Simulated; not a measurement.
Structures of equal composition on the (111) surface of silicon (Si plane on top): (√3x√3)R30° Sb adatom at H3; (√3x√3)R30° Sb adatom at T4. The slabs share one bottom face, and each structure is named by its start. These are constructed structures in small cells; real faces may alloy, dewet or reconstruct in larger ones, and not all known structures of the face are among them. Slabs of about 13 Å with all that they carry, Fermi-Dirac smearing of 0.025 eV. Bottom of the slabs: F caps. Relaxed from the named starts with such symmetry as they have, on meshes of like density; energies extrapolated to zero smearing; no spin-orbit coupling, no U. Spin-polarised runs, if any, are marked in brackets, and their order is one that fits the cell; the others ran without spin. Where a second, spin-polarised start was run, the lower counts.

Computed with PBE (plane waves to 420 eV, PAW).

**Question.** Rank these by energy per 1x1 cell (lowest first), as PBE gives it.

**Answer.** (√3x√3)R30° Sb adatom at T4 (0.000 eV), (√3x√3)R30° Sb adatom at H3 (0.182 eV)
